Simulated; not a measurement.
An input for cubic LaAlO3 (0 0 1) on cubic SrTiO3 (0 0 1) (film strained to the substrate, faces as cut):

Input:
```yaml
crystal:
  lattice:
    - [3.936793, 0.0, 0.063786754]
    - [0.0, 3.936793, -0.136340316]
    - [-0.558885252, -0.902902693, 25.386590705]
  atoms:
    - { symbol: Sr, position: [0.088218367, -0.041623136, 0.118289662] }
    - { symbol: Ti, position: [0.584088466, 0.424750673, 0.037432949] }
    - { symbol: O, position: [0.083091691, 0.418047723, 0.033618919] }
    - { symbol: O, position: [0.582415812, -0.081272316, 0.033612383] }
    - { symbol: O, position: [0.585900019, 0.453689409, 0.112952037] }
    - { symbol: Sr, position: [0.098808282, 0.034470931, 0.275226602] }
    - { symbol: Ti, position: [0.593662914, 0.494271257, 0.195983122] }
    - { symbol: O, position: [0.08881075, 0.486643986, 0.191619796] }
    - { symbol: O, position: [0.589027579, -0.011922153, 0.191665548] }
    - { symbol: O, position: [0.589778193, 0.524782895, 0.270422607] }
    - { symbol: Sr, position: [0.121010453, 0.124038472, 0.432760428] }
    - { symbol: Ti, position: [0.60666733, 0.578580513, 0.353166788] }
    - { symbol: O, position: [0.091114293, 0.558734712, 0.348536263] }
    - { symbol: O, position: [0.591097062, 0.062148688, 0.349438735] }
    - { symbol: O, position: [0.588772531, 0.604306312, 0.42781769] }
    - { symbol: Ti, position: [0.640004159, 0.65811302, 0.509189581] }
    - { symbol: O, position: [0.086540791, 0.653493314, 0.497136636] }
    - { symbol: O, position: [0.584532934, 0.161404646, 0.515504882] }
    - { symbol: La, position: [0.069927296, 0.719002503, 0.659119394] }
    - { symbol: Al, position: [0.56371336, 0.196947454, 0.591811723] }
    - { symbol: O, position: [0.075723959, 0.200783978, 0.600547034] }
    - { symbol: O, position: [0.58382379, 0.697072095, 0.586209696] }
    - { symbol: O, position: [0.577525498, 0.253301452, 0.665248728] }
    - { symbol: La, position: [0.083484612, 0.811983222, 0.806764117] }
    - { symbol: Al, position: [0.577192329, 0.279155687, 0.737765481] }
    - { symbol: O, position: [0.07668906, 0.286575729, 0.741249562] }
    - { symbol: O, position: [0.576982764, 0.784501383, 0.739248576] }
    - { symbol: O, position: [0.575399103, 0.322051302, 0.81245948] }
    - { symbol: La, position: [0.082367295, 0.894446641, 0.955032987] }
    - { symbol: Al, position: [0.579803137, 0.355325871, 0.884353501] }
    - { symbol: O, position: [0.078382257, 0.358066942, 0.887791864] }
    - { symbol: O, position: [0.577341771, 0.855616779, 0.887527348] }
    - { symbol: O, position: [0.580286983, 0.382510463, 0.959239081] }
basis:
  ecutwfc: 420
  ecutrho_ratio: 4
  xc_grid: 2
kpoints:
  mp_grid: { grid: [6, 6, 1] }
hamiltonian:
  xc: pbe
  dispersion: none
  pseudopotentials: { kind: paw }
scf:
  n_extra_bands: 34
  occupations: { method: fermi_dirac, width: 0.05 }
output:
  forces: true
  stress: true
  eigenstates:
    kpoints:
      - [0, 0, 0]
      - [0.5, 0, 0]
      - [0, 0.5, 0]
      - [0.5, 0.5, 0]
    e_range: [-3.5, 3.5]
    localisation: true
relax:
  f_tol: 0.04
  max_steps: 70
  cell: { fix: [a, b, gamma], stress_tol: 0.3 }
```

These are PBE (plane waves to 420 eV, PAW) values and carry that method's errors. Scalar-relativistic, without spin–orbit coupling; the runs are not spin-polarised. Its k-point mesh 6×6×1, Fermi–Dirac width 0.05 eV.

Task: Write the closing report of this run, without the band table and long remarks, to eight decimals at most.

Result: 
```
SCF converged after 6 iterations
Free energy (F): -52397.801733 eV
Harris-Foulkes:  -52397.801733 eV  (|F-HF|=5.82e-11)
Internal energy: -52397.801732 eV  (E = F + TS)
E sigma→0 (E₀):  -52397.801733 eV
Entropy (-TS):   -0.000001 eV (0.000 meV/atom)
Fermi energy:    11.055783 eV
--- Per-component energies (eV) ---
  E_band       = -721.203644
  E_kinetic    = 6003.559012
  E_local      = -14615.875013  (includes V_loc(G=0)·N_el)
  E_nonlocal   = 1888.200562
  E_hartree    = 5564.330647
  E_xc         = -2946.572431
  E_vxc        = -3418.670163  (∫ρ·V_xc dr)
  E_paw        = -33078.071444  (= ΣΔE_a)
  E_vpaw       = -1707.128814  (= ΣTr[D̂ρ^β])
  E_aug_tail   = 0.049397  (compensation charges beyond the density's cutoff)
  E_ewald      = -15213.422462
  E_smearing   = -0.000001  (= −TS)
  E_closure    = 0.000000  (closes the sum)
  Σ components = -52397.801733   (vs F -52397.801733, Δ=0.00e0)
--- Forces (eV/Å), atoms counted from 1 ---
  atom   1  Sr     0.00356270     0.00386183     0.00368286
  atom   2  Ti     0.00637435     0.00255690    -0.00980210
  atom   3  O     -0.00590442    -0.00330674     0.00385354
  atom   4  O     -0.00604968    -0.00363987     0.00447122
  atom   5  O     -0.00382645    -0.00293109    -0.00073537
  atom   6  Sr     0.00416087     0.00309467    -0.01497297
  atom   7  Ti     0.02704562     0.02860976    -0.01656297
  atom   8  O     -0.01565765    -0.00990802     0.00433730
  atom   9  O     -0.00855465    -0.01578875     0.00463561
  atom  10  O     -0.00556960    -0.00201133     0.02304574
  atom  11  Sr     0.00105381     0.00183403    -0.02081448
  atom  12  Ti     0.00435578    -0.00783698    -0.02806495
  atom  13  O     -0.00528318     0.00247915     0.00675920
  atom  14  O     -0.00174584     0.00131749     0.00589196
  atom  15  O     -0.00189973    -0.00290589     0.03500118
  atom  16  Ti     0.00470121    -0.00751522    -0.02300722
  atom  17  O     -0.00383960    -0.00242011     0.00770046
  atom  18  O     -0.00110916     0.00852854     0.00951859
  atom  19  La    -0.00108507     0.01110901     0.03911119
  atom  20  Al    -0.00263915     0.00318696     0.00581715
  atom  21  O      0.00182417    -0.00207553    -0.01720016
  atom  22  O      0.00118496     0.00309947    -0.00721718
  atom  23  O      0.00316848    -0.01129181    -0.03812665
  atom  24  La     0.00180886    -0.00078238     0.01409968
  atom  25  Al    -0.00361942     0.00568808     0.02086946
  atom  26  O      0.00074634    -0.00381368    -0.00818729
  atom  27  O      0.00081846    -0.00465647    -0.00953835
  atom  28  O      0.00088242    -0.00010756    -0.01043730
  atom  29  La     0.00535213     0.00551132    -0.00809337
  atom  30  Al     0.00080231     0.00005662    -0.01523743
  atom  31  O      0.00106027     0.00158125     0.00961813
  atom  32  O     -0.00189608     0.00066655     0.00898871
  atom  33  O     -0.00025958    -0.00214636     0.02058118
  max |Σ_I F_I| component: 4.38e-5 eV/Å
--- Stress (GPa, compression-positive) ---
       -3.244313       0.135233      -0.052931
        0.135233      -3.649495       0.117099
       -0.052930       0.117098      -0.070690
  P = ⅓ Tr σ = -2.3215 GPa (-23.215 kbar)
--- Relaxed structure (12 steps of the walk, 8 accepted, 1 SCFs on fresh bases) ---
  F+E_penalty+E_count = -52397.80173336 eV   max|allowed force component| = 3.911e-2 eV/Å   (the final SCF, on the basis selected at the relaxed cell)
  cell:  # Å, volume = 391.5500 Å³
    - [3.93667411, 0.00025113, 0.07074412]
    - [0.00019657, 3.93637777, -0.14784392]
    - [-0.51257759, -0.98018781, 25.29503102]
  atoms:
    - { symbol: Sr, position: [0.09182082, -0.03238693, 0.11819798] }
    - { symbol: Ti, position: [0.58935252, 0.42769322, 0.03828151] }
    - { symbol: O, position: [0.08115178, 0.41214793, 0.03463364] }
    - { symbol: O, position: [0.57963827, -0.08529557, 0.03461390] }
    - { symbol: O, position: [0.58266417, 0.45469061, 0.11383888] }
    - { symbol: Sr, position: [0.09963418, 0.04778565, 0.27447003] }
    - { symbol: Ti, position: [0.59780717, 0.50979156, 0.19599162] }
    - { symbol: O, position: [0.08338053, 0.49338268, 0.19219821] }
    - { symbol: O, position: [0.58330010, -0.00664902, 0.19233117] }
    - { symbol: O, position: [0.58528313, 0.53288681, 0.27066025] }
    - { symbol: Sr, position: [0.11664917, 0.12443588, 0.43243358] }
    - { symbol: Ti, position: [0.60854728, 0.59157492, 0.35275769] }
    - { symbol: O, position: [0.08534217, 0.57140698, 0.34830204] }
    - { symbol: O, position: [0.58506520, 0.07190038, 0.34968878] }
    - { symbol: O, position: [0.58577600, 0.61346061, 0.42760186] }
    - { symbol: Ti, position: [0.63689836, 0.65881220, 0.50797280] }
    - { symbol: O, position: [0.08327224, 0.65392478, 0.49715218] }
    - { symbol: O, position: [0.58568899, 0.16050722, 0.51378816] }
    - { symbol: La, position: [0.07515867, 0.72821616, 0.65779046] }
    - { symbol: Al, position: [0.56970209, 0.19813637, 0.59113298] }
    - { symbol: O, position: [0.07810932, 0.20165973, 0.59918544] }
    - { symbol: O, position: [0.58278209, 0.69572273, 0.58566567] }
    - { symbol: O, position: [0.57841538, 0.23849980, 0.66460012] }
    - { symbol: La, position: [0.07979986, 0.80680396, 0.80698739] }
    - { symbol: Al, position: [0.57868444, 0.27191990, 0.73747487] }
    - { symbol: O, position: [0.07898400, 0.27473651, 0.74084030] }
    - { symbol: O, position: [0.57940601, 0.77343835, 0.73903973] }
    - { symbol: O, position: [0.57983356, 0.30894306, 0.81255893] }
    - { symbol: La, position: [0.08648708, 0.88584950, 0.95649392] }
    - { symbol: Al, position: [0.58168563, 0.34560905, 0.88506323] }
    - { symbol: O, position: [0.08087887, 0.34632228, 0.88844286] }
    - { symbol: O, position: [0.58129068, 0.84591700, 0.88824631] }
    - { symbol: O, position: [0.57969508, 0.37815614, 0.96030677] }
```

Cost: about 30 core-minutes (a rough figure).
